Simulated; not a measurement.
Adsorption energy and surface dipole of F on the 1x1 (10-10) surface of wurtzite ZnO (cut with top plane O + Zn), one in a 2x1 cell, started at the site 'top Zn #2', worked from the runs' numbers; total energies count from the potentials' own zero.

Host crystal: wurtzite ZnO, with a band gap (PBE, scalar-relativistic without spin-orbit coupling).

All values below come from PBE (plane waves to 420 eV, PAW).

Set-up: 33 atoms, 9.4 Å thick at the start under the adsorbate (thin: gaps and levels are the slab's own); mesh 3x4x1; 0.01 eV smearing; dipole correction on; 16 atoms held, the rest relaxed; symmetry of the start imposed; spin-polarised, ending with about 0.5 μB a cell, a value that depends on the mesh; orders that need a larger cell were not tried, no spin-orbit, no U, no dispersion correction. The slab shows no gap over 0.04 eV on its mesh. The F atom left its starting site on relaxing, moving 2.4 Å sideways, and ended bridging two Zn atoms at 2.02 Å each; the values belong to that bridge, not to the on-top site. It is one chosen start, not shown to be the lowest state of the adsorbate.

| quantity | value |
|---|---|
| slab with the adsorbate | -62993.018 eV |
| clean slab, same cell and mesh | -62185.886 eV |
| reference, ½ F2(g) | -805.593 eV |
| area of the cell | 34.72 Å² |
| change of the step from the bottom to the top vacuum level | 1.524 eV |

Question: What is the adsorption energy against this reference?

Answer: E(slab + adsorbate) − E(slab) − E(reference) = -1.54 eV, so in this state the adsorbate is more stable than in the reference, at a coverage of 2.88 a nm².

Question: What dipole does adsorption add to the slab along the outward normal (Helmholtz relation, ε₀ = 0.005526 e/(V·Å))?

Answer: p = −ε₀·A·ΔV = -0.292 e·Å = -1.40 D; its negative end points to the vacuum, which raises the vacuum level.
